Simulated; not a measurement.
CoSi: response to strain

Consider CoSi (space group P2_13, No. 198; a = 4.431 Å; non-magnetic). Axes: x, y, z lie along the cube axes.

Strains are applied to the cell and any free atomic positions relax.

The values are results of PBE (plane waves to 420 eV, PAW, without spin-orbit coupling), not measurements.

Candidates:
(a) uniaxial strain ε_zz = −4.59 %
(b) strain tensor (xx, yy, zz, yz, xz, xy) = (+0.34, +0.21, +0.57, +0.40, −0.21, +1.21) %
(c) tensor shear ε_xz = +2.24 %

Notes on the quantities. energy relative to the base: free energy F.

Q: Order them by energy relative to the base, highest first.

A: (a) uniaxial strain ε_zz = −4.59 % (+31 meV/atom), (c) tensor shear ε_xz = +2.24 % (+8.2 meV/atom), (b) strain tensor (xx, yy, zz, yz, xz, xy) = (+0.34, +0.21, +0.57, +0.40, −0.21, +1.21) % (+3.6 meV/atom)

Whether these cells are dynamically stable was not tested. Seeded moments were not kept for the base. The final runs are not spin-polarised.

The program is an electronic-structure code.
